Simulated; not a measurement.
**PBE against PBEsol: LaAlO3, isotropic strain −3.97 %**

Consider LaAlO$_{3}$ (space group R-3c, No. 167; a = 5.412 Å, c = 13.193 Å (hexagonal axes)).

(Cell as relaxed with PBE.)

Levels (PAW, earlier PAW set): PBE (420 eV, without spin-orbit coupling); PBEsol (420 eV, spin-orbit coupling left out).

Each level relaxes its own structure.

```csv
base,PBE,PBEsol
volume per atom,11.16 Å³,10.79 Å³
lattice parameter a,5.412 Å,5.353 Å
band gap,4.02 eV,3.94 eV
```

One thing is altered: every lattice vector is shortened by 3.97 %, atoms relaxed at fixed cell.

| quantity | PBE | PBEsol |
|---|---|---|
| band gap | 3.79 eV | 3.59 eV |
| pressure (mean of the normal stresses, compression positive) | 28.40 GPa | 30.80 GPa |
| largest internal atomic displacement | 0.113 Å | 0.133 Å |
| energy relative to the base (free energy F) | +102 meV/atom | +107 meV/atom |

PBE's band gap lies 0.20 eV above PBEsol's; PBE's pressure lies 2.40 GPa below PBEsol's; PBE's largest internal atomic displacement lies 0.020 Å below PBEsol's; PBE's energy relative to the base lies 5.0 meV/atom below PBEsol's. Neither level is exact; PBEsol is the comparison here, not a measurement.

Stability against distortions was not tested.
